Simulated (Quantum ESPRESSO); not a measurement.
**Variants of one calculation on a (001) slab of Hf (cut from a parent of space group no. 194; 4 atoms in the cell)**

```yaml
crystal:
  lattice:
    - [3.18216, 0.00000, 0.00000]
    - [-1.59108, 2.75583, 0.00000]
    - [0.00000, 0.00000, 21.67890]
  atoms:
    - { symbol: Hf, position: [0.01039, 0.00362, 0.67718] }
    - { symbol: Hf, position: [0.99325, 0.00067, 0.44133] }
    - { symbol: Hf, position: [0.33704, 0.67054, 0.32311] }
    - { symbol: Hf, position: [0.65932, 0.32517, 0.55838] }
```

Base run A: LDA (PW92), PseudoDojo standard norm-conserving (LDA) pseudopotentials (Quantum ESPRESSO), self-consistent single point.

Its settings: ecutwfc = 60 Ry; occupations = smearing; smearing = gauss; degauss = 0.0036749 Ry; mixing_mode = local-TF; potentials = {Hf: Hf.upf}; K_POINTS = automatic 7 7 1 0 0 0; conv_thr = 1e-10 Ry; mixing_beta = 0.3.

The starting cell was generated: these elements placed on a structure prototype, without a prior relaxation; it need not be a known phase or ordering of this composition. Here the layers stack as in double hcp (ABAC), not as in hcp, the stable phase of Hf. The slab is cut from that crystal, and its faces are unrelaxed. Its atoms were displaced at random. In the base run, forces exceed 1 eV/Å.

ΔF is the free energy per atom less that of run A. A dash stands where there is no value to compare (another energy zero or no entropy term, no result, no spin, no clean gap, or a mesh too coarse for one). Absolute energies have different zeros for different potentials, functionals, Hubbard and dispersion terms and are not compared across them.

```csv
run,change,ΔF (meV/atom),largest force (eV/Å),k-points
A,base,0.00,1.171,25
B,degauss: 0.0036749 Ry → 0.02205 Ry; K_POINTS: automatic 7 7 1 0 0 0 → automatic 8 8 1 0 0 0,-54.4,1.056,34
C,smearing: gauss → fd,-7.2,1.149,25
D,input_dft: default → wc; potentials: PseudoDojo standard norm-conserving (PBE) [Wu-Cohen GGA],–,0.915,25
E,nosym: default → true,0.00,1.171,25
F,vacuum of 8 angstrom (first run: 14 Å); tstress: true → default; tefield: default → true; dipfield: default → true; edir: default → 3; emaxpos: default → 0.97; eopreg: default → 0.05; and 1 further keys,-1.15,1.139,25
G,mixing_beta: 0.3 → 0.8,0.00,1.171,25
H,vacuum of 17.7 angstrom (first run: 14 Å); assume_isolated: default → 2D,7.4,1.225,25
```

Run C against A: The free energy goes down by 7.2 meV/atom and the largest force goes from 1.171 to 1.149 eV/Å.

Run F against A: The free energy goes down by 1.2 meV/atom and the largest force goes from 1.171 to 1.139 eV/Å. Runs F and H both decouple the slab from its periodic images, yet they shift the energy and the force in opposite directions. Shifts of this size therefore can't be read as a physical effect of the vacuum: the cell and the numerical treatment change too.
